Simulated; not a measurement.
Input and output of a self-consistent single point for the (110) slab of SrVO3 (cut from a parent of space group no. 221; 15 atoms in the cell).

Method: PBE, PAW files (plane waves).

```xyz
15
Lattice="3.9594 0.0000 0.0000 0.0000 5.5994 0.0000 0.0000 0.0000 22.8959" Properties=species:S:1:pos:R:3 pbc="T T T"
Sr     0.0000     4.3818     9.3792
Sr     0.0000     1.5821    12.1375
Sr     0.0000     4.3818    14.8959
V      1.9797     1.5821     9.3792
V      1.9797     4.3818    12.1375
V      1.9797     1.5821    14.8959
O      1.9797     0.1822     8.0000
O      1.9797     2.9819     8.0000
O      0.0000     1.5821     9.3792
O      1.9797     2.9819    10.7583
O      1.9797     0.1822    10.7583
O      0.0000     4.3818    12.1375
O      1.9797     0.1822    13.5167
O      1.9797     2.9819    13.5167
O      0.0000     1.5821    14.8959
```
Moments meant for the start (each program seeds them in its own way; μB, in the order of the atoms Sr Sr Sr V V V O O O O O O O O O): 0.0 0.0 0.0 2.0 2.0 2.0 0.0 0.0 0.0 0.0 0.0 0.0 0.0 0.0 0.0.

Reference input (self-consistent single point, DFT, PBE, plane waves, PAW files): basis.ecutwfc = 420 eV; kpoints.mp_grid.grid = 6 4 1; hamiltonian.xc = pbe; hamiltonian.pseudopotentials = {kind: paw} (the program's default PAW files); magnetization.spin_polarized = true; scf.occupations.method = gaussian; scf.occupations.width = 0.1 eV; efield.axis = 3; efield.dipole_correction = true. This run's input differs from it in these lines:

Input:
```diff
@@ -22,3 +22,3 @@
 basis:
-  ecutwfc: 420.0
+  ecutwfc: 380.0
 kpoints:
```

Log, with long lists cut:

```
SCF iter   1: F=—  HF=-24509.822272 eV  |F-HF|=—  |Δ(HF+E_count)|=         —  Δρ=6.85e-2 (↑6.85e-2 ↓5.10e-2)  dr2=1.15e2  dr2_m=2.31e0  M=2.982 μB ∫|m|=3.215 μB  β_m=0.60  ethr=3.10e-3  p=-0.000 e·Å  D=-5.32e-8 V/Å  ΔV_dip=0.00 eV  dr2_dipole=2.72e1 [...]
Mixer restart at iter 1: flushing history
all-band conjugate gradients solve this SCF's bands
efield: sawtooth ramp at fractional position 0.9500 (placed from the atoms, in the widest stretch of the axis that holds none …
   [... lines left out ...]
SCF iter  20: F=—  HF=-24487.440100 eV  |F-HF|=—  |Δ(HF+E_count)|=   3.04e-7  Δρ=1.96e-6 (↑1.96e-6 ↓1.71e-6)  dr2=4.42e-8  dr2_m=8.14e-9  M=4.295 μB ∫|m|=5.081 μB  β_m=0.75  ethr=2.53e-10  p=0.601 e·Å  D=2.14e-1 V/Å  ΔV_dip=-4.90 eV  [...]
SCF iter  21: F=-24487.440100 eV  HF=-24487.440100 eV  |F-HF|=6.91e-9  |Δ(HF+E_count)|=   1.21e-8  Δρ=7.07e-7 (↑7.07e-7 ↓5.65e-7)  dr2=8.76e-9  dr2_m=5.86e-10  M=4.295 μB ∫|m|=5.080 μB  ethr=3.59e-11  p=0.601 e·Å  D=2.14e-1 V/Å  ΔV_dip=-4.90 eV  [...]
SCF 1 converged in 21 iterations: F = -24487.440100 eV  dr2 = 8.76e-9
Crystal: 15 atoms, lattice volume = 507.612 Å³
SCF iter   1: F=—  HF=-24510.129876 eV  |F-HF|=—  |Δ(HF+E_count)|=         —  Δρ=6.69e-2 (↑6.69e-2 ↓5.86e-2)  dr2=1.13e2  dr2_m=3.77e0  M=0.703 μB ∫|m|=2.291 μB  β_m=0.46  ethr=3.10e-3  p=-0.000 e·Å  D=-5.32e-8 V/Å  ΔV_dip=0.00 eV  dr2_dipole=2.62e1 [...]
Mixer restart at iter 1: flushing history
efield: sawtooth ramp at fractional position 0.9500 (kept from the solve that this one continues, or follows in the run), width 0.1000 …
preconditioner: auto → LDOS
   [... lines left out ...]
spin=Collinear: LDOS preconditioning applied to the charge; magnetization (m = ρ↑ − ρ↓) channel mixes plain (no charge-response kernel on spin).
WARN: iter 3: the vacuum level on the + side of the slab (outward normal along +`efield.axis`) lies 0.35 eV below the Fermi level, so electrons leave the slab …
WARN: the input gives starting moments of one sign, and an SCF from ferrimagnetic starting moments (0.00, 0.00, 0.00, 2.00, -2.00, 2.00, 0.00, 0.00, 0.00, …
Crystal: 15 atoms, lattice volume = 507.612 Å³
preconditioner: auto → LDOS
spin=Collinear: LDOS preconditioning applied to the charge; magnetization (m = ρ↑ − ρ↓) channel mixes plain (no charge-response kernel on spin).
Absolute magnetization: 4.6101 μB (∫|ρ↑−ρ↓|, with the PAW one-centre terms)
Free energy (F): -24487.446380 eV
Fermi energy:    0.363719 eV
Levels:          The Fermi level and band energies are counted from a zero that moves with the ramp; work functions are not
   [... lines left out ...]
  atom   9  O      0.00000000    -0.00000000     1.60219557
  atom  10  O     -0.00000000     0.79957947     1.45029585
  atom  11  O      0.00000000    -0.79957947     1.45029585
  atom  12  O      0.00000000    -0.00000000     0.48372840
  atom  13  O      0.00000000    -0.42501564     1.11406895
  atom  14  O     -0.00000000     0.42501564     1.11406895
  atom  15  O      0.00000000    -0.00000000     1.40858854
```

The run converged, with 51 iterations in all over 2 SCF loops. 

The starting cell comes from a database of computed structures (which also holds hypothetical and non-ambient phases and stackings), without a prior relaxation at this level. The slab is cut from that crystal, and its faces are unrelaxed. Its lattice was rescaled in the plane by a random factor within 2.5 % of one. The typed ferromagnetic start led to the state of SCF 1 (M = 4.295 μB). The program then ran a second SCF from ferrimagnetic starting moments, which ended slightly lower; the final energy and forces belong to that state (M = 3.04 μB; V moments −0.22, −0.29 and 1.45 μB). Other orders were not searched systematically. Forces in this geometry exceed 1 eV/Å. The cutoff lies below the one recommended for these files.

These are the values that this program gave, and no reference: magnetic slabs can end in a higher state.

Cost on one core of a shared machine: roughly 5 min.
